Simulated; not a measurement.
A periodic model of liquid or glassy (it is in mid-quench) Si₇₂: The frame is taken from the quench, at a set temperature of 1377 K (mean kinetic temperature of the ramp that ends there 1559 K), run with the CHGNet potential and a short-range wall. The volume is set by the preparation, not predicted. It is a model cell: composition and starting density were chosen by hand, and all elements were melted together. Levels lie close to the Fermi energy in this frame, and no moments were tried. The stretch lasted under a few ps.

```
Si
1.0
   11.39904     0.00000     0.00000
    0.00000    11.39904     0.00000
    0.00000     0.00000    11.39904
Si
72
Direct
  0.34356   0.08895   0.14124
  0.93054   0.21610   0.84062
  0.32116   0.37871   0.43269
  0.96528   0.10802   0.48240
  0.24311   0.69645   0.38823
  0.87195   0.15743   0.23278
  0.46205   0.77974   0.06988
  0.43525   0.91744   0.65359
  0.27432   0.02369   0.37097
  0.77329   0.20056   0.48859
  0.92191   0.44069   0.81973
  0.86887   0.74815   0.59443
  0.10752   0.21958   0.32119
  0.52574   0.58520   0.90539
  0.39485   0.20539   0.49093
  0.94425   0.87218   0.81402
  0.35941   0.16582   0.90883
  0.84317   0.67130   0.84456
  0.12967   0.83231   0.66019
  0.69497   0.45806   0.25822
  0.15557   0.49818   0.51753
  0.59134   0.37235   0.44057
  0.92820   0.96367   0.31819
  0.81366   0.31528   0.15070
  0.14599   0.21443   0.91614
  0.30967   0.91354   0.80001
  0.30154   0.56819   0.21976
  0.79146   0.97313   0.13192
  0.17646   0.11418   0.54129
  0.32178   0.43023   0.67004
  0.44963   0.54521   0.37899
  0.51745   0.41973   0.76521
  0.80974   0.61155   0.38252
  0.23064   0.87347   0.03009
  0.22044   0.36874   0.25391
  0.08847   0.51263   0.18527
  0.66379   0.27465   0.01594
  0.81657   0.14448   0.68508
  0.98984   0.53812   0.35755
  0.88603   0.38488   0.54905
  0.65651   0.99617   0.28931
  0.87161   0.83175   0.99805
  0.65865   0.93805   0.49039
  0.56966   0.22243   0.30718
  0.42219   0.98818   0.97034
  0.60608   0.99489   0.72514
  0.94342   0.94603   0.63477
  0.91797   0.47419   0.03908
  0.29846   0.67651   0.95847
  0.28590   0.88750   0.49907
  0.65726   0.81796   0.00876
  0.11947   0.24911   0.71618
  0.59352   0.74480   0.55912
  0.17125   0.67782   0.78701
  0.11703   0.00766   0.87719
  0.52811   0.36901   0.14186
  0.33580   0.20081   0.70985
  0.80300   0.82904   0.41016
  0.71794   0.46170   0.91634
  0.71802   0.60902   0.07214
  0.90631   0.12359   0.02831
  0.13715   0.45670   0.81623
  0.10769   0.83771   0.26221
  0.56142   0.21859   0.84830
  0.10729   0.04041   0.17291
  0.99873   0.69869   0.16123
  0.62786   0.48136   0.59725
  0.59147   0.80398   0.82827
  0.08104   0.68787   0.48552
  0.44287   0.89478   0.26155
  0.84085   0.54341   0.64479
  0.43499   0.72401   0.76571
```

Calculation: PBE, scalar-relativistic without spin-orbit coupling (plane waves to 420 eV, PAW). Sampling: one k-point at (1/4, 1/4, 1/4); Fermi-Dirac width 0.1 eV; no spin polarisation. One k-point is coarse where levels lie close to the Fermi energy, as here: forces can move by some tenths of an eV/Å on a denser mesh.

**Question.** What static pressure (without the ions' kinetic part) does the frame have on this sampling and cutoff?

**Answer.** -2.38 GPa

**Question.** Which atoms bear the largest forces, and how large is the r.m.s. force component?

**Answer.** Si50 (3.24 eV/Å along [0.08, -0.76, 0.64]), Si9 (3.20 eV/Å along [0.05, 0.66, -0.75]), Si72 (3.04 eV/Å along [-0.81, -0.43, -0.39]), Si69 (3.01 eV/Å along [-0.84, 0.02, 0.53]), Si68 (2.95 eV/Å along [0.83, 0.45, -0.32]), Si5 (2.92 eV/Å along [0.79, 0.37, -0.49]), Si24 (2.81 eV/Å along [-0.13, 0.91, -0.39]), Si6 (2.75 eV/Å along [0.51, -0.56, 0.65]). The r.m.s. component is 0.89 eV/Å.
